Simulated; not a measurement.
## PBE against r2SCAN: TiN

Base system: TiN in the rock salt structure (space group Fm-3m, No. 225; a = 4.247 Å).

(Cell as relaxed with PBE.)

Levels (PAW, earlier PAW set): PBE (420 eV, spin-orbit coupling left out); r2SCAN (500 eV, no spin-orbit coupling).

Each level relaxes its own structure.

| quantity | PBE | r2SCAN |
|---|---|---|
| volume per atom | 9.57 Å³ | 9.48 Å³ |
| lattice parameter a | 4.247 Å | 4.233 Å |
| band gap | zero | zero |

PBE's volume per atom lies 0.09 Å³ above r2SCAN's (1.0 %); PBE's lattice parameter a lies 0.0134 Å above r2SCAN's (0.3 %); the two agree on the band gap. Neither level is exact; r2SCAN is the comparison here, not a measurement.

Whether these cells are dynamically stable was not tested. All final runs are without spin polarisation. An odd electron count without spin: TiN.
